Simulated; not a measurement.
Start of a relaxation of AlAs/ZnSe (001) superlattice on AlAs, mixed-anion interfaces in a 2x1 pattern:

```yaml
crystal:
  lattice:
    - [8.10244, 0.00000, 0.00000]
    - [0.00000, 4.05122, 0.00000]
    - [0.00000, 0.00000, 34.41393]
  atoms:
    - { symbol: Se, position: [0.25000, 0.00000, 0.00000] }
    - { symbol: As, position: [0.75000, 0.00000, 0.00000] }
    - { symbol: Al, position: [0.25000, 0.50000, 0.04160] }
    - { symbol: Al, position: [0.75000, 0.50000, 0.04160] }
    - { symbol: As, position: [0.00000, 0.50000, 0.08321] }
    - { symbol: As, position: [0.50000, 0.50000, 0.08321] }
    - { symbol: Al, position: [0.00000, 0.00000, 0.12481] }
    - { symbol: Al, position: [0.50000, 0.00000, 0.12481] }
    - { symbol: As, position: [0.25000, 0.00000, 0.16642] }
    - { symbol: As, position: [0.75000, 0.00000, 0.16642] }
    - { symbol: Al, position: [0.25000, 0.50000, 0.20802] }
    - { symbol: Al, position: [0.75000, 0.50000, 0.20802] }
    - { symbol: As, position: [0.00000, 0.50000, 0.24963] }
    - { symbol: As, position: [0.50000, 0.50000, 0.24963] }
    - { symbol: Al, position: [0.00000, 0.00000, 0.29123] }
    - { symbol: Al, position: [0.50000, 0.00000, 0.29123] }
    - { symbol: As, position: [0.25000, 0.00000, 0.33284] }
    - { symbol: As, position: [0.75000, 0.00000, 0.33284] }
    - { symbol: Al, position: [0.25000, 0.50000, 0.37444] }
    - { symbol: Al, position: [0.75000, 0.50000, 0.37444] }
    - { symbol: As, position: [0.00000, 0.50000, 0.41605] }
    - { symbol: As, position: [0.50000, 0.50000, 0.41605] }
    - { symbol: Al, position: [0.00000, 0.00000, 0.45765] }
    - { symbol: Al, position: [0.50000, 0.00000, 0.45765] }
    - { symbol: Se, position: [0.25000, 0.00000, 0.49926] }
    - { symbol: As, position: [0.75000, 0.00000, 0.49926] }
    - { symbol: Zn, position: [0.25000, 0.50000, 0.54099] }
    - { symbol: Zn, position: [0.75000, 0.50000, 0.54099] }
    - { symbol: Se, position: [0.00000, 0.50000, 0.58272] }
    - { symbol: Se, position: [0.50000, 0.50000, 0.58272] }
    - { symbol: Zn, position: [0.00000, 0.00000, 0.62444] }
    - { symbol: Zn, position: [0.50000, 0.00000, 0.62444] }
    - { symbol: Se, position: [0.25000, 0.00000, 0.66617] }
    - { symbol: Se, position: [0.75000, 0.00000, 0.66617] }
    - { symbol: Zn, position: [0.25000, 0.50000, 0.70790] }
    - { symbol: Zn, position: [0.75000, 0.50000, 0.70790] }
    - { symbol: Se, position: [0.00000, 0.50000, 0.74963] }
    - { symbol: Se, position: [0.50000, 0.50000, 0.74963] }
    - { symbol: Zn, position: [0.00000, 0.00000, 0.79136] }
    - { symbol: Zn, position: [0.50000, 0.00000, 0.79136] }
    - { symbol: Se, position: [0.25000, 0.00000, 0.83309] }
    - { symbol: Se, position: [0.75000, 0.00000, 0.83309] }
    - { symbol: Zn, position: [0.25000, 0.50000, 0.87481] }
    - { symbol: Zn, position: [0.75000, 0.50000, 0.87481] }
    - { symbol: Se, position: [0.00000, 0.50000, 0.91654] }
    - { symbol: Se, position: [0.50000, 0.50000, 0.91654] }
    - { symbol: Zn, position: [0.00000, 0.00000, 0.95827] }
    - { symbol: Zn, position: [0.50000, 0.00000, 0.95827] }
```

The numbers are results of PBE (plane waves to 420 eV, PAW), not measurements. Spin–orbit coupling is left out. Its k-point mesh 3×6×1, Fermi–Dirac width 0.01 eV.

Held fixed: cell quantities a, b, angles; free forces relaxed under 0.025 eV/Å.

Q: What does it relax into, and how much energy is released?

A: The energy falls by 0.270 eV, and the end has space group Pmm2, which the start had and the run cannot lower.

```yaml
crystal:
  lattice:
    - [8.10244, 0.00000, 0.00000]
    - [0.00000, 4.05122, 0.00000]
    - [0.00000, 0.00000, 34.40564]
  atoms:
    - { symbol: Se, position: [0.25000, 0.00000, 0.00044] }
    - { symbol: As, position: [0.75000, 0.00000, 0.00098] }
    - { symbol: Al, position: [0.25000, 0.50000, 0.04339] }
    - { symbol: Al, position: [0.75000, 0.50000, 0.04046] }
    - { symbol: As, position: [0.99853, 0.50000, 0.08334] }
    - { symbol: As, position: [0.50147, 0.50000, 0.08334] }
    - { symbol: Al, position: [0.00207, 0.00000, 0.12493] }
    - { symbol: Al, position: [0.49793, 0.00000, 0.12493] }
    - { symbol: As, position: [0.25000, 0.00000, 0.16704] }
    - { symbol: As, position: [0.75000, 0.00000, 0.16601] }
    - { symbol: Al, position: [0.25000, 0.50000, 0.20854] }
    - { symbol: Al, position: [0.75000, 0.50000, 0.20768] }
    - { symbol: As, position: [0.99875, 0.50000, 0.24969] }
    - { symbol: As, position: [0.50125, 0.50000, 0.24969] }
    - { symbol: Al, position: [0.99872, 0.00000, 0.29128] }
    - { symbol: Al, position: [0.50128, 0.00000, 0.29128] }
    - { symbol: As, position: [0.25000, 0.00000, 0.33233] }
    - { symbol: As, position: [0.75000, 0.00000, 0.33337] }
    - { symbol: Al, position: [0.25000, 0.50000, 0.37378] }
    - { symbol: Al, position: [0.75000, 0.50000, 0.37513] }
    - { symbol: As, position: [0.00311, 0.50000, 0.41604] }
    - { symbol: As, position: [0.49689, 0.50000, 0.41604] }
    - { symbol: Al, position: [0.99016, 0.00000, 0.45742] }
    - { symbol: Al, position: [0.50984, 0.00000, 0.45742] }
    - { symbol: Se, position: [0.25000, 0.00000, 0.49816] }
    - { symbol: As, position: [0.75000, 0.00000, 0.50004] }
    - { symbol: Zn, position: [0.25000, 0.50000, 0.54330] }
    - { symbol: Zn, position: [0.75000, 0.50000, 0.53856] }
    - { symbol: Se, position: [0.99884, 0.50000, 0.58275] }
    - { symbol: Se, position: [0.50116, 0.50000, 0.58275] }
    - { symbol: Zn, position: [0.00236, 0.00000, 0.62453] }
    - { symbol: Zn, position: [0.49764, 0.00000, 0.62453] }
    - { symbol: Se, position: [0.25000, 0.00000, 0.66673] }
    - { symbol: Se, position: [0.75000, 0.00000, 0.66563] }
    - { symbol: Zn, position: [0.25000, 0.50000, 0.70835] }
    - { symbol: Zn, position: [0.75000, 0.50000, 0.70738] }
    - { symbol: Se, position: [0.99867, 0.50000, 0.74953] }
    - { symbol: Se, position: [0.50133, 0.50000, 0.74953] }
    - { symbol: Zn, position: [0.99831, 0.00000, 0.79121] }
    - { symbol: Zn, position: [0.50169, 0.00000, 0.79121] }
    - { symbol: Se, position: [0.25000, 0.00000, 0.83226] }
    - { symbol: Se, position: [0.75000, 0.00000, 0.83352] }
    - { symbol: Zn, position: [0.25000, 0.50000, 0.87368] }
    - { symbol: Zn, position: [0.75000, 0.50000, 0.87541] }
    - { symbol: Se, position: [0.00372, 0.50000, 0.91632] }
    - { symbol: Se, position: [0.49628, 0.50000, 0.91632] }
    - { symbol: Zn, position: [0.98549, 0.00000, 0.95800] }
    - { symbol: Zn, position: [0.51451, 0.00000, 0.95800] }
```
